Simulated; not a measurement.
B on the Mg site (B_Mg) in MgB2 (P6/mmm)

Computed with PBE, PAW (plane waves to 420 eV). Details: 108-site cell; 4×4×4 shifted k-points; start: the Mg site; finite-size errors of tenths of an eV; the relaxation kept the symmetry of the starting site; flagged in the runs: a host that isn't quite at rest in this cell.

Neighbours after relaxation, in Å: of the B atom: B 2.47, B 2.47, B 2.47, B 2.47, B 2.47, B 2.47, B 2.47, B 2.47 (the shell may go on).

Formation energies E_f are those of the neutral cell. Chemical conditions: B-richest allowed (Δμ(B) = -0.15 eV, Δμ(Mg) = -0.083 eV, bounded by MgB4 (Pnma); only phases computed here count, gases as isolated molecules at 0 K); Mg-rich (Δμ(B) = -0.20 eV, Δμ(Mg) = 0.00 eV; only phases computed here count, gases as isolated molecules at 0 K). Reference phases: B: alpha boron, Mg: hcp Mg.

```tsv
charge	moment (μB)	largest move off a lattice site (Å)	E_f, B-richest allowed (eV)	E_f, Mg-rich (eV)
0	not spin-polarised	0.03	4.69	4.81
```

Flagged in the runs: a host that isn't quite at rest in this cell.

All states together cost about 24 core-minutes (a rough figure).
